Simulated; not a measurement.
Start from AlN in the zinc blende structure (space group F-43m, No. 216; a = 4.378 Å).

Modification: a fraction x = 0.5 of the Al sites is given to Ga, ordered in a cell of 8 atoms (starting symmetry Cm) and fully relaxed.

The other end (x = 1) is GaN in the zinc blende structure (space group F-43m, No. 216): 11.38 Å³/atom, gap 1.70 eV; this end may not be an ambient phase.

Levels (PAW): PBEsol (420 eV, scalar-relativistic without spin-orbit coupling); HSE06 (420 eV, scalar-relativistic without spin-orbit coupling).

The geometry is relaxed with PBEsol.

```
Quantity           Value
---------------  -------
PBEsol band gap  2.77 eV
```

What does HSE06 give at this geometry for the band gap?

The band gap increases by 1.36 eV, from 2.77 eV to 4.13 eV.

Single points use the geometry relaxed with PBEsol. Each cell is one ordered arrangement of few atoms, which overstates ordering effects compared with a random alloy. Stability against distortions was not tested. This is not the structure that AlN has at room temperature and ambient pressure. This is not the structure that GaN has at room temperature and ambient pressure.
